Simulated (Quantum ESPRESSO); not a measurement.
Worked example: self-consistent single point of a (111) slab of Na2Te (cut from a parent of space group no. 225; 6 atoms in the cell) in Quantum ESPRESSO.

Level of theory: LDA (PZ), GBRV 1.5 ultrasoft (LDA) pseudopotentials (plane waves; Quantum ESPRESSO).

The change in words: vacuum of 6 angstrom (first run: 14 Å); tstress: true → default; tefield: default → true; dipfield: default → true; edir: default → 3; emaxpos: default → 0.97; eopreg: default → 0.05; and 1 further keys. Reference geometry:
```yaml
crystal:
  lattice:
    - [5.15322, 0.00000, 0.00000]
    - [2.57661, 4.46282, 0.00000]
    - [0.00000, 0.00000, 20.31140]
  atoms:
    - { symbol: Na, position: [0.00000, 0.00000, 0.34463] }
    - { symbol: Na, position: [0.66667, 0.66667, 0.44821] }
    - { symbol: Na, position: [0.33333, 0.33333, 0.55179] }
    - { symbol: Na, position: [0.00000, 0.00000, 0.65537] }
    - { symbol: Te, position: [0.33333, 0.33333, 0.39642] }
    - { symbol: Te, position: [0.66667, 0.66667, 0.60358] }
```

Reference input (self-consistent single point, DFT, LDA (PZ), plane waves, GBRV 1.5 ultrasoft (LDA) pseudopotentials): ecutwfc = 40 Ry; ecutrho = 200 Ry; occupations = smearing; smearing = fermi-dirac; degauss = 0.00147 Ry; potentials = {Na: na_lda_v1.5.uspp.F.UPF, Te: te_lda_v1.uspp.F.UPF}; K_POINTS = automatic 3 3 1 0 0 0; conv_thr = 1e-10 Ry; mixing_beta = 0.3. This run's input differs from it in these lines:

```diff
@@ -6,3 +6,4 @@
     tprnfor = .true.
-    tstress = .true.
+    tefield = .true.
+    dipfield = .true.
 /
@@ -17,2 +18,6 @@
     degauss = 0.00147
+    edir = 3
+    emaxpos = 0.970
+    eopreg = 0.05
+    eamp = 0.0
 /
@@ -26,8 +31,8 @@
 ATOMIC_POSITIONS bohr
-Na    0.0000000000    0.0000000000   13.2280823373
-Na    9.7381800971    5.6223409005   17.2036769805
-Na    4.8690900485    2.8111704502   21.1793100067
-Na    0.0000000000    0.0000000000   25.1549046498
-Te    4.8690900485    2.8111704502   15.2158988504
-Te    9.7381800971    5.6223409005   23.1670881368
+Na    0.0000000000    0.0000000000    5.6691892376
+Na    9.7381800971    5.6223409005    9.6447664407
+Na    4.8690900485    2.8111704502   13.6204134392
+Na    0.0000000000    0.0000000000   17.5959906423
+Te    4.8690900485    2.8111704502    7.6569894717
+Te    9.7381800971    5.6223409005   15.6081904082
 K_POINTS automatic
@@ -37,3 +42,3 @@
    2.5766114915     4.4628220147     0.0000000000
-   0.0000000000     0.0000000000    20.3114020000
+   0.0000000000     0.0000000000    12.3114030000
```

Output (repeated stretches shortened):

```
     Self-consistent Calculation

     iteration #  1     ecut=    40.00 Ry     beta= 0.30

     Threshold (ethr) on eigenvalues was too large:
     Diagonalizing with lowered threshold

     Adding external electric field

     Computed dipole along edir(3) :
        Dipole                0.0160 Ry au,          0.0406 Debye
        Dipole field          0.0001 Ry au,

        Potential amp.       -0.0046 Ry
        Total length         22.1019 bohr

     total energy              =    -433.93186979 Ry
     estimated scf accuracy    <       0.29064427 Ry

     iteration #  2     ecut=    40.00 Ry     beta= 0.30

   [... lines left out ...]
        Dipole                0.0047 Ry au,          0.0120 Debye
        Dipole field          0.0000 Ry au,

        Potential amp.       -0.0014 Ry
        Total length         22.1019 bohr

     total energy              =    -433.94612223 Ry
     estimated scf accuracy    <          8.6E-10 Ry

     iteration # 13     ecut=    40.00 Ry     beta= 0.30

     Adding external electric field

     Computed dipole along edir(3) :
        Dipole                0.0047 Ry au,          0.0121 Debye
        Dipole field          0.0000 Ry au,

        Potential amp.       -0.0014 Ry
        Total length         22.1019 bohr
     End of self-consistent calculation

     the Fermi energy is     0.4814 ev

!    total energy              =    -433.94612223 Ry
     estimated scf accuracy    <          1.8E-11 Ry
     smearing contrib. (-TS)   =      -0.00000000 Ry
     internal energy E=F+TS    =    -433.94612223 Ry

     electric field correction =       0.00000015 Ry

     convergence has been achieved in  13 iterations

     Forces acting on atoms (cartesian axes, Ry/au):

     atom    1 type  1   force =    -0.00000002    0.00000002    0.01166059
     atom    2 type  1   force =     0.00000001   -0.00000002    0.00149117
     atom    3 type  1   force =    -0.00000000    0.00000001   -0.00155108
     atom    4 type  1   force =     0.00000001   -0.00000003   -0.01173481
     atom    5 type  2   force =    -0.00000001    0.00000001   -0.00475365
     atom    6 type  2   force =     0.00000001    0.00000001    0.00488778

     Total force =     0.018022     Total SCF correction =     0.000005

   JOB DONE.
```

The run converged in 13 iterations. Against the reference run the free energy goes up by 1.1 meV/atom, the largest force hardly changes (0.295 to 0.302 eV/Å) and the gap on the mesh goes from 1.877 to 1.673 eV.

The starting cell comes from a database of computed structures (which also holds hypothetical and non-ambient phases and stackings), without a prior relaxation at this level. The slab is cut from that crystal, and its faces are unrelaxed. Its lattice was rescaled by up to half a per cent. Spin-orbit coupling is off. Spin polarisation is off, though cut faces can carry moments; a gap of a slab can lie between surface states.

Cost on one core of a shared machine: roughly 40 s.
